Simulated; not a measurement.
# Worked example: self-consistent single point of BaGaSnH (P3m1, 4 atoms in the cell) in the unnamed code

Level of theory: PBEsol, PAW files made with PBE (plane waves; the unnamed code).

Input as run:

Unnamed-code input:
```yaml
# BaGaSnH
crystal:
  lattice:
    - [4.60934000, 0.00000000, 0.00000000]
    - [-2.30467000, 3.99180600, 0.00000000]
    - [0.00000000, 0.00000000, 5.39808000]
  atoms:
    - { symbol: Ba, position_ang: [-0.00000230, 2.66120533, 5.39727029] }
    - { symbol: Ga, position_ang: [0.00000000, 0.00000000, 2.23097248] }
    - { symbol: Sn, position_ang: [2.30467230, 1.33060067, 2.91901176] }
    - { symbol: H, position_ang: [0.00000000, 0.00000000, 0.48480156] }
kpoints:
  mp_grid:
    grid: [7, 7, 5]
hamiltonian:
  xc: pbesol
  pseudopotentials:
    paw: { folder: ./paw }
    kind: paw
scf:
  occupations:
    method: gaussian
    width: 0.1 eV
output:
  forces: true
  eigenvalues: true
  stress: true
```

The program printed (abridged):

```
WARN the atoms were moved onto the symmetric positions of the space group found under crystal.symmetry.tolerance 1.0e-5 (fractional …
WARN basis.ecutwfc = 420 eV, the default
WARN dft: RAYON_NUM_THREADS=1 ignored (pool sized by the plan → 1); use --threads N
Pseudopotentials: kind: paw
Pseudopotential: Ba, paw, valence charge 10
Pseudopotential: Ga, paw, valence charge 13
Pseudopotential: Sn, paw, valence charge 14
Pseudopotential: H, paw, valence charge 1
Crystal: 4 atoms, lattice volume = 99.322 Å³
Basis set: ecut = 420 eV, 1921 PW (Γ), exchange–correlation on 64×64×80 points (8 copies of the dense FFT grid, shifted against one another)
Bands: 23, of which v1, the nominal top of the filled ones, is band 19 counted from 1 (18 counted from 0)
Symmetry: 6 space group operations
Space group: P3m1 (ITA 156), of the structure as read, at distance tolerance 4.6e-5 Å
k-points: 32 of 245 (time reversal used)
PAW frozen core: Ba, regenerated for the run's functional, and the local potential with it
PAW frozen core: Ga, regenerated for the run's functional, and the local potential with it
PAW frozen core: Sn, regenerated for the run's functional, and the local potential with it
Initial density: superposition of atomic densities (chi_scale 0.1, normalization cell, long waves kept (reshape's long-wave potential 0.00 eV rms))
Initial wavefunctions: pseudopotential atomic-orbital guess
Eigensolver: davidson
Functional: x = pbesol(κ = 0.804, μ = 0.12345679012345678), c = pbesol(β = 0.046)
SCF iter   1: F=—  HF=-15574.997346 eV  |F-HF|=—  |Δ(HF+E_count)|=         —  Δρ=4.29e-2  dr2=4.10e0  ethr=3.10e-3  ⟨swp⟩=9.0  Hψ=4608  notcnv=0
all-band conjugate gradients solve this SCF's bands
preconditioner: auto → Resta (q_TF=auto, 2.325 Å⁻¹)
SCF iter   2: F=—  HF=-15573.756497 eV  |F-HF|=—  |Δ(HF+E_count)|=    1.24e0  Δρ=1.84e-2  dr2=4.95e-1  ethr=3.10e-3  ⟨swp⟩=3.6  Hψ=1846  notcnv=0
SCF iter   3: F=—  HF=-15573.637738 eV  |F-HF|=—  |Δ(HF+E_count)|=   1.19e-1  Δρ=7.08e-3  dr2=6.09e-2  ethr=1.30e-3  ⟨swp⟩=3.4  Hψ=1428  notcnv=0
SCF iter   4: F=—  HF=-15573.621947 eV  |F-HF|=—  |Δ(HF+E_count)|=   1.58e-2  Δρ=3.89e-3  dr2=1.10e-2  ethr=1.60e-4  ⟨swp⟩=2.5  Hψ=1542  notcnv=0
SCF iter   5: F=—  HF=-15573.623804 eV  |F-HF|=—  |Δ(HF+E_count)|=   1.86e-3  Δρ=8.75e-4  dr2=9.92e-4  ethr=2.90e-5  ⟨swp⟩=2.1  Hψ=931  notcnv=0
SCF iter   6: F=—  HF=-15573.623793 eV  |F-HF|=—  |Δ(HF+E_count)|=   1.11e-5  Δρ=2.00e-4  dr2=4.89e-5  ethr=2.61e-6  ⟨swp⟩=2.0  Hψ=896  notcnv=0
SCF iter   7: F=—  HF=-15573.623823 eV  |F-HF|=—  |Δ(HF+E_count)|=   3.00e-5  Δρ=5.39e-5  dr2=2.99e-6  ethr=1.29e-7  ⟨swp⟩=2.0  Hψ=1152  notcnv=0
SCF iter   8: F=-15573.623824 eV  HF=-15573.623824 eV  |F-HF|=2.32e-8  |Δ(HF+E_count)|=   1.20e-6  Δρ=8.29e-6  dr2=5.21e-8  ethr=2.63e-10  ⟨swp⟩=6.2  Hψ=4342  notcnv=0
SCF 1 converged in 8 iterations: F = -15573.623824 eV  dr2 = 5.21e-8
SCF converged after 8 iterations
Free energy (F): -15573.623824 eV
Harris-Foulkes:  -15573.623824 eV  (|F-HF|=2.32e-8)
Internal energy: -15573.623777 eV  (E = F + TS)
E sigma→0 (E₀):  -15573.623801 eV
Entropy (-TS):   -0.000047 eV (-0.012 meV/atom)
Fermi energy:    8.249889 eV
--- Per-component energies (eV) ---
  E_band       = -217.605303
  E_kinetic    = 451.605320
  E_local      = -3370.279902  (includes V_loc(G=0)·N_el)
  E_nonlocal   = 148.092131
  E_hartree    = 1800.149544
  E_xc         = -392.507709
  E_vxc        = -275.684735  (∫ρ·V_xc dr)
  E_paw        = -11357.218803  (= ΣΔE_a)
  E_vpaw       = -771.633388  (= ΣTr[D̂ρ^β])
  E_aug_tail   = -0.000730  (compensation charges beyond the density's cutoff)
  E_ewald      = -2854.762885
  E_core_change = 1.299256  (= ΣΔE_core)
  E_smearing   = -0.000047  (= −TS)
  E_closure    = -0.000000  (closes the sum)
  Σ components = -15573.623824   (vs F -15573.623824, Δ=0.00e0)
--- Forces (eV/Å), atoms counted from 1 ---
  atom   1  Ba     0.00000000    -0.00000000     0.01996540
  atom   2  Ga     0.00000000     0.00000000    -0.01429572
  atom   3  Sn     0.00000000     0.00000000    -0.02074734
  atom   4  H     -0.00000000    -0.00000000     0.01495419
  max |Σ_I F_I| component: 1.23e-4 eV/Å
--- Stress (GPa, compression-positive) ---
       -2.581626       0.000000       0.000000
        0.000000      -2.581626       0.000000
        0.000000       0.000000      -2.278275
  P = ⅓ Tr σ = -2.4805 GPa (-24.805 kbar)
  The stress holds the Pulay correction. Without it, at fixed plane waves, as pw.x and ABINIT print it: P = -2.5117 GPa
--- Band table (eV; the first three rows and the last of 32) ---
  k-point 0: bands = ["-19.7248", "-12.6109", "-12.6109", "-12.5363", "-12.5363", "-12.5217", "-6.6604", "-6.6104", "-6.6104", "-6.5785", "-6.5785", "-5.0412", "-4.7838", "-4.7838", "-1.0351", "3.5907", "6.8151", "7.6148", "7.6148", "8.6250", [...]
  k-point 1: bands = ["-19.7242", "-12.6109", "-12.6109", "-12.5364", "-12.5364", "-12.5214", "-6.6595", "-6.6102", "-6.6102", "-6.5788", "-6.5788", "-5.0985", "-4.7819", "-4.7819", "-0.8357", "3.2341", "7.0638", "7.7531", "7.7531", "8.6987", [...]
  k-point 2: bands = ["-19.7232", "-12.6108", "-12.6108", "-12.5367", "-12.5367", "-12.5210", "-6.6581", "-6.6100", "-6.6100", "-6.5792", "-6.5792", "-5.1855", "-4.7789", "-4.7789", "-0.4674", "2.6587", "7.6644", "8.0596", "8.0596", "8.4232", [...]
  k-point 31: bands = ["-19.6995", "-12.6105", "-12.6073", "-12.5388", "-12.5366", "-12.5160", "-6.6503", "-6.6184", "-6.6024", "-6.5861", "-6.5748", "-5.1096", "-5.0037", "-4.9667", "0.9006", "1.7563", "4.7089", "5.8155", "7.2328", "10.8904", [...]
```

The run converged in 8 iterations.

The starting cell comes from a database of computed structures (which also holds hypothetical and non-ambient phases and stackings), without a prior relaxation at this level. The unnamed code's pressure includes its estimate of the finite-basis (Pulay) stress.
